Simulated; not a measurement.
Terminations of the (111)B surface of zinc-blende InSb (Sb plane on top), measured from the surface '2x2 with 3 H on 4 top atoms'. Atoms come from or go to: H: ½ H2(g), I: ½ I2(g), Mg: hcp Mg, Sb: rhombohedral Sb, Si: silicon. ΔE is the energy of forming the row's surface from that one (negative: more stable at these reservoirs); the vacuum level's shift is aligned on the shared bottom. No zero-point or thermal terms. These are constructed structures in small cells; real faces may alloy, dewet or reconstruct in larger ones, and not all known structures of the face are among them. Slabs of about 16 Å with all that they carry, Fermi-Dirac smearing of 0.025 eV. Bottom of the slabs: H caps. Relaxed from the named starts with such symmetry as they have, on meshes of like density; energies extrapolated to zero smearing; no spin-orbit coupling, no U. Spin-polarised runs, if any, are marked in brackets, and their order is one that fits the cell; the others ran without spin. Where a second, spin-polarised start was run, the lower counts. A dash marks a value that is undefined for that row (no clear gap, or no work function of a gapped slab) or was not read reliably on its mesh.

Level of theory: PBE (plane waves to 420 eV, PAW).

| surface | atoms added per 1x1 | ΔE per 1x1 (eV) | shift of the vacuum level (eV) | work function (eV) |
|---|---|---|---|---|
| 2x2 Sb adatom at H3 (3 In–Sb bonds broke) | -0.75 H, +0.25 Sb | 0.15 | -0.17 | – |
| 2x2 Si adatom at H3 [spin start, no net moment] | -0.75 H, +0.25 Si | ___ | 0.50 | – |
| relaxed from the ideal Sb-terminated 1x1 (like top atoms buckled by 1.1 Å) [spin start, no net moment] | -0.75 H | 0.36 | 0.56 | 5.20 |
| I on every top atom [spin start, no net moment] | -0.75 H, +1 I | -0.62 | 0.23 | – |
| 2x2 with 2 H on 4 top atoms [spin start, no net moment] | -0.25 H | 0.10 | 0.43 | 5.11 |
| 2x2 Sb vacancy | -0.75 H, -0.25 Sb | 0.24 | 0.45 | – |
| 2x2 Mg adatom at T4 [spin start, no net moment] | -0.75 H, +0.25 Mg | ___ | -0.19 | 4.47 |
| H on every top atom [spin start, no net moment] | +0.25 H | 0.18 | -0.86 | – |

Q: What belongs in the gaps?

A: 
- 2x2 Si adatom at H3 [spin start, no net moment], ΔE per 1x1 (eV): 0.38
- 2x2 Mg adatom at T4 [spin start, no net moment], ΔE per 1x1 (eV): 0.11
